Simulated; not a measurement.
Functionals compared on the (20-21) surface of hexagonal (lonsdaleite) Ge in its 1x1 cell, outermost plane spacing 0.28 Å in the ideal cut, in the program (plane waves, PAW). The structure was relaxed with PBE; the other rows are single points on it, each with its references at the same level. Cutoff 420 eV (500 eV for r2SCAN).

Set-up: 28 atoms, 11.1 Å thick at the start; mesh 6x2x1; 0.025 eV smearing; dipole correction on; all atoms relaxed; held to the part of the start's symmetry that mesh and held atoms allow; no spin (no spin-polarised run to compare, though such a face may carry moments), no spin-orbit, no U. The slab shows no gap over 0.04 eV on its mesh. These notes are the PBE run's.

```
functional  surface energy (J/m²)  work function of the top face (eV)          rough cost of the single point
----------  ---------------------  ----------------------------------  --------------------------------------
PBE                          0.95                                4.59                                       –
LDA                          1.16                                4.82             very roughly 5 core-minutes
PBEsol                       1.08                                4.65             very roughly 5 core-minutes
RPBE                            …                                   …   about 5 core-minutes (a rough figure)
r2SCAN                       1.17                                4.75  about 11 core-minutes (a rough figure)
```

Problem. Fill in the missing entries.

Solution. 
- RPBE, surface energy (J/m²): 0.85
- RPBE, work function of the top face (eV): 4.49

The program is an electronic-structure code.
